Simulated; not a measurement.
## Cl on the 1x1 (110) surface of 3C silicon carbide (cut with top plane C + Si), one in a 2x2 cell, started at the site 'hollow Si'

Host crystal: 3C silicon carbide, with a band gap (PBE, scalar-relativistic without spin-orbit coupling).

The numbers are results of r2SCAN, at the PBE geometry and the start's symmetry (plane waves to 500 eV, PAW), not measurements.

Set-up: 49 atoms, 7.7 Å thick at the start under the adsorbate (thin: gaps and levels are the slab's own); mesh 3x3x1; 0.01 eV smearing; dipole correction on; single point; on the structure that PBE left under its start's symmetry; spin-polarised, ending with about 1.0 μB a cell; orders that need a larger cell were not tried, no spin-orbit, no U, no dispersion correction. The program's check for a lower electronic state was not made. At the end it is bonded to Si. In PBE it is, or lies within 0.03 eV of, the lowest of the starts that converged; the order may differ at this level.

```
Item                                                                                                                                             Result
--------------------------------------------------------------------------------------  ---------------------------------------------------------------
adsorption energy against ½ Cl2(g) at the same level                                                                                           -2.13 eV
change of the step from the bottom to the top vacuum level, against the clean slab                                                              0.28 eV
height of the binding atom over the mean of the host atoms within 0.3 Å of the top one                                                       3.677 bohr
magnetic moment of the cell                                                                                                                     1.00 μB
nearest host atoms of the binding atom                                                                           Si at 2.07 Å, C at 3.17 Å, C at 3.17 Å
note                                                                                    in the relaxation the adsorbate left its starting site by 1.9 Å
cost                                                                                                                      around 7 core-minutes (rough)
```

A negative adsorption energy means that the adsorbate is more stable on the surface than in its reference.
